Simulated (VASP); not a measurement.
ZrO2: energy against volume

ZrO2 (fluorite, Fm-3m, 11.002 Å³/atom and stress up to 0.28 GPa in the relaxed cell, cube axes along x, y and z) under an equal strain ε along all three axes. r2SCAN in VASP (plane waves, PAW), 600 eV, 10×10×10 Γ-centred mesh, Gaussian smearing 0.05 eV; ions are relaxed, or left where forces stay under 0.02 eV/Å, within the symmetry of each cell.

Here V stands for volume and E for E less E0.

| volume (Å³/atom) | E less E0 (meV/atom) | pressure (GPa) |
|---|---|---|
| 10.0414 | ? | ? |
| 10.3551 | 34.68 | 17.37 |
| 10.5144 | 19.36 | 12.51 |
| 10.6754 | 8.59 | 7.96 |
| 10.8379 | 2.24 | 3.70 |
| 11.0021 | 0.00 | -0.28 |
| 11.1680 | 1.77 | -4.03 |
| 11.3355 | 7.32 | -7.49 |
| 11.5047 | 16.53 | -10.73 |
| 11.6756 | 29.13 | -13.76 |

The 9 complete rows are fitted with the third-order Birch-Murnaghan form, a cubic in V^(-2/3), E against V. With u = V^(-2/3) - 0.202, the rows have u = 0.008490, 0.006358, 0.004258, 0.002191, 0.000154, -0.001853, -0.003829, -0.005777, -0.007697. Least squares gives E = 0.006 - 54.15·u + 486022·u² + 169575·u³. Residuals (row less fit): -0.003, 0.008, -0.010, 0.018, -0.009, -0.004, -0.010, 0.024, -0.009; standard error 0.016 (degrees of freedom: 5). Its minimum lies at u = 0.000056, so V0 = (0.202056)^(-3/2) = 11.01. There d²E/du² = 972100 and d³E/du³ = 1017000, so B0 = (4/9) × 11.01^(-7/3) × 972100 × 0.160218 = 257 GPa (the last factor turns the table's units into GPa), and B0' = 4 + (2/3) × 0.202056 × (1017000)/972100 = 4.1. B0' rests on the cubic coefficient alone and has a standard error below 0.1 from these residuals.

### Question
Predict the withheld E at V = 10.0414 from the fit, and compare with the calculation.

### Answer
u = 0.012851, so E = 0.006 - 54.15 × 0.012851 + 486022 × 0.012851² + 169575 × 0.012851³ = 79.936 meV/atom. The calculation gives 79.99 meV/atom, 0.054 meV/atom above the prediction (0.1 % of the range of E in the table). The row lies outside the fitted rows, so this is an extrapolation. From the scatter of the fitted rows alone, a prediction at this place has a standard error of 0.078 meV/atom, so the miss is 0.7 times that.

The primitive cell can neither tilt nor turn polar against its symmetry, as such crystals can under strain. Other structures, which can take over under pressure, weren't tried. The same form fitted to the pressure column gives B0' = 4.2; series where the two differ by over 0.4 aren't shown. ZrO2 is here the high-temperature cubic form, which is unstable at 0 K; the monoclinic form is the stable one. Rows are the converged runs of the series near zero and its far end, less any whose ions stayed unrelaxed beside relaxed ones; series whose fitted rows scatter by over a few per cent of the range, as at a crossing or softening among them, aren't shown in this form.
